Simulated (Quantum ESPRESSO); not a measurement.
**Quick settings and what they miss: NbN (Fm-3m, 2 atoms in the cell)**

Self-consistent single point.

```
NbN
1.0
   -2.26608     0.00000     2.26608
    0.00000     2.26608     2.26608
   -2.26608     2.26608     0.00000
Nb N
1 1
Direct
  0.50000   0.50000   0.50000
  0.00000   0.00000   0.00000
```

Method: LDA (PZ), GBRV 1.5 ultrasoft (LDA) pseudopotentials (plane waves; Quantum ESPRESSO 7.5).

Base settings: ecutwfc = 40 Ry; ecutrho = 320 Ry; occupations = smearing; smearing = fd; degauss = 0.0036749 Ry; potentials = {Nb: nb_lda_v1.uspp.F.UPF, N: n_lda_v1.2.uspp.F.UPF}; K_POINTS = automatic 17 17 17 1 1 1; conv_thr = 1e-10 Ry; mixing_beta = 0.3.

Tight run (finer mesh or higher cutoff; not a proven limit): ecutwfc: 40 Ry → 56 Ry; ecutrho: 320 Ry → 448 Ry; conv_thr: 1e-10 Ry → 7.3e-11 Ry; K_POINTS: automatic 17 17 17 1 1 1 → automatic 23 23 23 1 1 1. It gave Fermi level (on the code's own zero) 18.37 eV; pressure -32.24 GPa.

Quick runs, as changes from the base:
- A: the base itself
- B: ecutwfc: 40 Ry → 24 Ry; ecutrho: 320 Ry → 192 Ry; conv_thr: 1e-10 Ry → 7.3e-05 Ry; K_POINTS: automatic 17 17 17 1 1 1 → automatic 3 3 3 1 1 1
- C: ecutwfc: 40 Ry → 32 Ry; ecutrho: 320 Ry → 256 Ry; smearing: fd → mp; degauss: 0.0036749 Ry → 0.036749 Ry; K_POINTS: automatic 17 17 17 1 1 1 → automatic 2 2 2 1 1 1
- D: ecutwfc: 40 Ry → 28 Ry; ecutrho: 320 Ry → 224 Ry; smearing: fd → gauss; degauss: 0.0036749 Ry → 0.0099958 Ry; K_POINTS: automatic 17 17 17 1 1 1 → automatic 4 4 4 1 1 1
- E: ecutwfc: 40 Ry → 20 Ry; ecutrho: 320 Ry → 160 Ry; smearing: fd → gauss; degauss: 0.0036749 Ry → 0.019992 Ry; K_POINTS: automatic 17 17 17 1 1 1 → automatic 8 8 8 1 1 1
- F: ecutwfc: 40 Ry → 32 Ry; ecutrho: 320 Ry → 256 Ry; K_POINTS: automatic 17 17 17 1 1 1 → automatic 6 6 6 1 1 1

Energies are extrapolated to zero smearing width, which holds to low order in the width alone (under cold and Methfessel-Paxton smearing the free energy itself is taken).

Dashes: pressure of B, not trusted under this conv_thr with d or f elements.

The count of work is k-points × plane waves × bands × iterations; it is no time. 

The starting cell comes from a database of computed structures (which also holds hypothetical and non-ambient phases and stackings), without a prior relaxation at this level. Its lattice was rescaled by a random factor within 2.5 % of one. Spin polarisation is off. In the base run, with a pressure of about -32 GPa the cell is away from its equilibrium volume at this level.

| run | energy less tight (meV/atom) | pressure less tight (GPa) | count of work / tight |
|---|---|---|---|
| A | 8.5 | 0.03 | 0.26 |
| B | 414.3 | – | 0.00067 |
| C | -163.6 | -4.49 | 0.00068 |
| D | 116.9 | -9.69 | 0.0028 |
| E | 1044.6 | -43.26 | 0.011 |
| F | 20.9 | -2.96 | 0.0099 |

Among the runs at the tight run's level, the energy misses run from 8.5 to 1044.6 meV/atom.
